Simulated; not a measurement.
System: spinel HgCr2O4. Method: HSE06 (PAW).

Input:

Input:
```yaml
crystal:
  lattice:
    - [0.0, 4.329, 4.329]
    - [4.329, 0.0, 4.329]
    - [4.329, 4.329, 0.0]
  atoms:
    - { symbol: Cr, position: [0.625, 0.125, 0.625], spin: 3.0 }
    - { symbol: Cr, position: [0.125, 0.625, 0.625], spin: 3.0 }
    - { symbol: Cr, position: [0.625, 0.625, 0.125], spin: 3.0 }
    - { symbol: Cr, position: [0.625, 0.625, 0.625], spin: 3.0 }
    - { symbol: Hg, position: [0.0, 0.0, 0.0], spin: 0.0 }
    - { symbol: Hg, position: [0.25, 0.25, 0.25], spin: 0.0 }
    - { symbol: O, position: [0.3964916879, 0.8105249362, 0.3964916879], spin: 0.0 }
    - { symbol: O, position: [0.4394750638, 0.8535083121, 0.8535083121], spin: 0.0 }
    - { symbol: O, position: [0.3964916879, 0.3964916879, 0.8105249362], spin: 0.0 }
    - { symbol: O, position: [0.8535083121, 0.4394750638, 0.8535083121], spin: 0.0 }
    - { symbol: O, position: [0.3964916879, 0.3964916879, 0.3964916879], spin: 0.0 }
    - { symbol: O, position: [0.8535083121, 0.8535083121, 0.8535083121], spin: 0.0 }
    - { symbol: O, position: [0.8105249362, 0.3964916879, 0.3964916879], spin: 0.0 }
    - { symbol: O, position: [0.8535083121, 0.8535083121, 0.4394750638], spin: 0.0 }
basis:
  ecutwfc: 460
  ecutrho_ratio: 4
  xc_grid: 2
kpoints:
  mp_grid: { grid: [6, 6, 6] }
hamiltonian:
  xc: hse06
  dispersion: none
  pseudopotentials: { kind: paw }
scf:
  occupations: { method: fermi_dirac, width: 0.01 }
  convergence: { dr2_threshold: 0.0000000014 }
output:
  forces: true
  stress: true
  eigenvalues: true
magnetization:
  spin_polarized: true
```

Excerpt of the program's output:

```
WARN output.stress: scf.exx.energy_threshold = 1e-6 eV is looser than the 1.4e-7 eV advised for a stress under a hybrid functional (1e-8 eV for each atom of …
Crystal: 14 atoms, lattice volume = 162.253 Å³
Basis set: ecut = 460 eV, 3695 PW (Γ), exchange–correlation on 90×90×90 points (8 copies of the dense FFT grid, shifted against one another)
Bands: 94, of which v1, the nominal top of the filled ones, is band 72 counted from 1 (71 counted from 0)
Symmetry: 48 space group operations
Space group: Fd-3m (ITA 227), of the structure as read, at distance tolerance 5.5e-5 Å
k-points: 16 of 216
Initial density: superposition of atomic densities (chi_scale 0.1, normalization cell, long waves kept (reshape's long-wave potential 0.10 eV rms))
spin=Collinear: Kerker preconditioning applied to the charge; magnetization (m = ρ↑ − ρ↓) channel mixes plain (no charge-response kernel on spin).
SCF 1 converged in 21 iterations: F = -45678.086319 eV  dr2 = 3.97e-10
Crystal: 14 atoms, lattice volume = 162.253 Å³
Initial density: handed on by an earlier stage of this run
Crystal: 14 atoms, lattice volume = 162.253 Å³
Crystal: 14 atoms, lattice volume = 162.253 Å³
SCF 4 converged in 5 iterations: F = -45682.232428 eV  dr2 = 6.26e-10
Magnetization: 12.0000 μB (78.0000 up, 66.0000 down)
Free energy (F): -45682.232428 eV
Internal energy: -45682.232428 eV  (E = F + TS)
E sigma→0 (E₀):  -45682.232428 eV
Fermi energy:    11.613487 eV
--- Forces (eV/Å), atoms counted from 1 ---
  atom   1  Cr     0.00000000     0.00000000     0.00000000
  atom   2  Cr     0.00000000    -0.00000000    -0.00000000
  atom   3  Cr     0.00000000     0.00000000    -0.00000000
  atom   4  Cr     0.00000000     0.00000000     0.00000000
  atom   5  Hg     0.00000000    -0.00000000    -0.00000000
  atom   6  Hg     0.00000000    -0.00000000    -0.00000000
  atom   7  O      0.21698478    -0.21698478     0.21698478
  atom   8  O      0.21698478    -0.21698478    -0.21698478
  atom   9  O      0.21698478     0.21698478    -0.21698478
  atom  10  O     -0.21698478     0.21698478    -0.21698478
  atom  11  O     -0.21698478    -0.21698478    -0.21698478
  atom  12  O      0.21698478     0.21698478     0.21698478
  atom  13  O     -0.21698478     0.21698478     0.21698478
  atom  14  O     -0.21698478    -0.21698478     0.21698478
--- Stress (GPa, compression-positive) ---
        1.125705      -0.000000       0.000000
       -0.000000       1.125705       0.000000
        0.000000       0.000000       1.125705
  P = ⅓ Tr σ = 1.1257 GPa (11.257 kbar)
```

The PAW data were made under PBE.

The run is spin-polarised with parallel starting moments, which need not be the measured order.

Note: the magnetic order was assumed, not searched for or taken from measurement. Note: cell and atoms aren't relaxed at this level (largest force component 0.22 eV/Å, pressure 1.1 GPa).

The program is a first-principles code.
